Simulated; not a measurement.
Start of a relaxation of (SrTe)6/(PbTe)6 rock salt (001) superlattice on SrTe:

```yaml
crystal:
  lattice:
    - [4.75176, 0.00000, 0.00000]
    - [0.00000, 4.75176, 0.00000]
    - [0.00000, 0.00000, 39.50400]
  atoms:
    - { symbol: Sr, position: [0.00000, 0.00000, 0.00000] }
    - { symbol: Te, position: [0.50000, 0.50000, 0.00000] }
    - { symbol: Sr, position: [0.50000, 0.50000, 0.08505] }
    - { symbol: Te, position: [0.00000, 0.00000, 0.08505] }
    - { symbol: Sr, position: [0.00000, 0.00000, 0.17011] }
    - { symbol: Te, position: [0.50000, 0.50000, 0.17011] }
    - { symbol: Sr, position: [0.50000, 0.50000, 0.25516] }
    - { symbol: Te, position: [0.00000, 0.00000, 0.25516] }
    - { symbol: Sr, position: [0.00000, 0.00000, 0.34022] }
    - { symbol: Te, position: [0.50000, 0.50000, 0.34022] }
    - { symbol: Sr, position: [0.50000, 0.50000, 0.42527] }
    - { symbol: Te, position: [0.00000, 0.00000, 0.42527] }
    - { symbol: Pb, position: [0.00000, 0.00000, 0.50861] }
    - { symbol: Te, position: [0.50000, 0.50000, 0.50861] }
    - { symbol: Pb, position: [0.50000, 0.50000, 0.59022] }
    - { symbol: Te, position: [0.00000, 0.00000, 0.59022] }
    - { symbol: Pb, position: [0.00000, 0.00000, 0.67183] }
    - { symbol: Te, position: [0.50000, 0.50000, 0.67183] }
    - { symbol: Pb, position: [0.50000, 0.50000, 0.75344] }
    - { symbol: Te, position: [0.00000, 0.00000, 0.75344] }
    - { symbol: Pb, position: [0.00000, 0.00000, 0.83505] }
    - { symbol: Te, position: [0.50000, 0.50000, 0.83505] }
    - { symbol: Pb, position: [0.50000, 0.50000, 0.91667] }
    - { symbol: Te, position: [0.00000, 0.00000, 0.91667] }
```

These are PBE (plane waves to 420 eV, PAW) values and carry that method's errors. No spin–orbit coupling. Its k-point mesh 7×7×1, Fermi–Dirac width 0.01 eV.

Held fixed: cell quantities a, b, angles; free forces relaxed under 0.02 eV/Å.

Question: What does it relax into, and how much energy is released?

Answer: The energy falls by 0.041 eV, and the end has space group P4/nmm, which the start had and the run cannot lower.

```yaml
crystal:
  lattice:
    - [4.75176, 0.00000, 0.00000]
    - [0.00000, 4.75176, 0.00000]
    - [0.00000, 0.00000, 39.87278]
  atoms:
    - { symbol: Sr, position: [0.00000, 0.00000, 0.00179] }
    - { symbol: Te, position: [0.50000, 0.50000, 0.00182] }
    - { symbol: Sr, position: [0.50000, 0.50000, 0.08634] }
    - { symbol: Te, position: [0.00000, 0.00000, 0.08626] }
    - { symbol: Sr, position: [0.00000, 0.00000, 0.17049] }
    - { symbol: Te, position: [0.50000, 0.50000, 0.17053] }
    - { symbol: Sr, position: [0.50000, 0.50000, 0.25478] }
    - { symbol: Te, position: [0.00000, 0.00000, 0.25475] }
    - { symbol: Sr, position: [0.00000, 0.00000, 0.33893] }
    - { symbol: Te, position: [0.50000, 0.50000, 0.33901] }
    - { symbol: Sr, position: [0.50000, 0.50000, 0.42348] }
    - { symbol: Te, position: [0.00000, 0.00000, 0.42345] }
    - { symbol: Pb, position: [0.00000, 0.00000, 0.50680] }
    - { symbol: Te, position: [0.50000, 0.50000, 0.50723] }
    - { symbol: Pb, position: [0.50000, 0.50000, 0.58938] }
    - { symbol: Te, position: [0.00000, 0.00000, 0.58899] }
    - { symbol: Pb, position: [0.00000, 0.00000, 0.67150] }
    - { symbol: Te, position: [0.50000, 0.50000, 0.67162] }
    - { symbol: Pb, position: [0.50000, 0.50000, 0.75378] }
    - { symbol: Te, position: [0.00000, 0.00000, 0.75365] }
    - { symbol: Pb, position: [0.00000, 0.00000, 0.83590] }
    - { symbol: Te, position: [0.50000, 0.50000, 0.83628] }
    - { symbol: Pb, position: [0.50000, 0.50000, 0.91848] }
    - { symbol: Te, position: [0.00000, 0.00000, 0.91804] }
```
